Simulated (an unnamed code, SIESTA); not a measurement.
AuAl2 (P1, 3 atoms in the cell) computed with different codes at matched settings

Self-consistent single point.

```yaml
crystal:
  lattice:
    - [0.00000, 3.00000, 3.00000]
    - [3.00000, 0.00000, 3.00000]
    - [3.00000, 3.00000, 0.00000]
  atoms:
    - { symbol: Al, position: [0.25701, 0.24589, 0.24321] }
    - { symbol: Al, position: [0.75180, 0.74539, 0.75208] }
    - { symbol: Au, position: [0.99119, 0.00872, 0.00470] }
```

Shared settings, as the unnamed code writes them: kpoints.mp_grid.grid = 8 8 8; magnetization.spin_orbit = true; scf.occupations.method = gaussian; scf.occupations.width = 0.0073 Ry. Potentials and cutoffs stand in the table.

```json
[
 {"code": "SIESTA", "model": "GGA PBE with spin-orbit coupling, numerical atomic orbitals DZP, PseudoDojo PBE fully relativistic norm-conserving potentials (rewritten from UPF to PSML)", "pressure (GPa)": "–", "largest force (eV/Å)": "0.541", "cutoff": "grid 400 Ry"},
 {"code": "unnamed code", "model": "PBE with spin-orbit coupling, PAW files", "pressure (GPa)": "2.52", "largest force (eV/Å)": "0.545", "cutoff": "30.9 Ry"}
]
```

Size of the force on each atom (eV/Å): Sizes of forces hide their directions.

```json
[
 {"code": "SIESTA", "Al1": "0.369", "Al2": "0.219", "Au3": "0.541"},
 {"code": "unnamed code", "Al1": "0.363", "Al2": "0.223", "Au3": "0.545"}
]
```

A dash marks a value that a program does not give, or that is left out as unsure.

The spread over the programs that give each value: largest force within 0.004 eV/Å.

SIESTA uses small atom-centred bases, whose incompleteness enters pressures, forces and empty levels differently from a plane-wave cutoff.

The starting cell has typed, rounded lattice constants, without a prior relaxation at this level. Its atoms were displaced at random from the sites of space group no. 225.

Keys are those of the unnamed code.
